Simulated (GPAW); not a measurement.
Short convergence ladders for CaSiAu (P3m1, 3 atoms in the cell)

```
CaSiAu
1.0
    4.30595     0.00000     0.00000
   -2.15298     3.72906     0.00000
    0.00000     0.00000     3.92279
Ca Si Au
1 1 1
Direct
  0.00000   0.00000   0.01275
  0.66667   0.33333   0.50000
  0.33333   0.66667   0.50000
```

Base method: LDA (Perdew-Wang 92), LCAO dzp, GPAW PAW datasets LDA (gpaw-data 1.0.1) run with GPAW.

Base settings: mode = lcao; h = 0.18 Å; basis = dzp; xc = LDA; kpts = 3 3 3; mesh shift (steps) = 0 0 0; occupations.name = fermi-dirac; occupations.width = 0.1 eV; convergence.density = 1e-05 e/electron; symmetry.symmorphic = false.

Core times come from one kind of shared machine, to one figure; runs under 30 s give none.

**The real-space grid spacing h**

The mesh stays at the base's, so the ladder's end is converged at best in this setting alone.

Only quantities that move along the ladder and can be compared are tabulated.

```csv
h,free energy less the last step's (meV/atom),largest difference of a force vector from the last step's (eV/Å),core time / last (rough)
0.304 Å,130.84,0.052,0.09
0.268 Å,106.35,0.034,0.1
0.243 Å,27.47,0.006,0.2
0.215 Å,22.89,0.006,0.2
0.18 Å,7.32,0.006,0.1
0.164 Å,2.31,0.008,0.4
0.147 Å,1.92,0.014,0.5
0.116 Å,0.00,0.000,1
```

Coarsest h that holds the free energy within 5 meV/atom of the last step, with all finer ones: 0.164 Å, at about 0.4 of the last step's time; the step before is off by 7.3 meV/atom.

Coarsest h that holds the forces within 0.02 eV/Å: not settled: the last two steps still differ by 0.014 eV/Å, over half the tolerance, so the ladder does not show it.

**The setting basis**

Moved along: basis.

The second cell is the first with its lattice scaled by 0.98.

The mesh stays at the base's, so the ladder's end is converged at best in this setting alone.

The sets are ordered by size and need not be nested.

Only quantities that move along the ladder and can be compared are tabulated.

| basis (functions) | free energy less the last step's (meV/atom) | energy of the compressed cell less the first (meV/atom) | largest difference of a force vector from the last step's (eV/Å) | core time / last (rough) |
|---|---|---|---|---|
| sz(dzp) (23) | 361.55 | 7.01 | 0.018 | 0.5 |
| szp(dzp) (34) | 133.18 | -3.03 | 0.011 | 1 |
| dz(dzp) (46) | 109.50 | 4.46 | 0.005 | 0.9 |
| dzp (57) | 0.00 | -2.44 | 0.000 | 1 |

Coarsest basis (functions) that holds the energy of the compressed cell less the first within 2 meV/atom: not settled: the last two steps still differ by 6.9 meV/atom, over half the tolerance, so the ladder does not show it.

Coarsest basis (functions) that holds the free energy within 5 meV/atom: not settled: the last two steps still differ by 110 meV/atom, over half the tolerance, so the ladder does not show it.

On the base run: the starting cell comes from a database of computed structures (which also holds hypothetical and non-ambient phases and stackings), without a prior relaxation at this level. Its lattice was rescaled by up to half a per cent. One atom was moved a little off its site on purpose. Values carry the incompleteness of an atom-centred basis. Without a gap this mesh is coarse (it stands for a supercell whose shortest vector is 12 Å).

Left out of this page: 1 run of the series outside the window shown, repeating another row's setting, or not comparable.
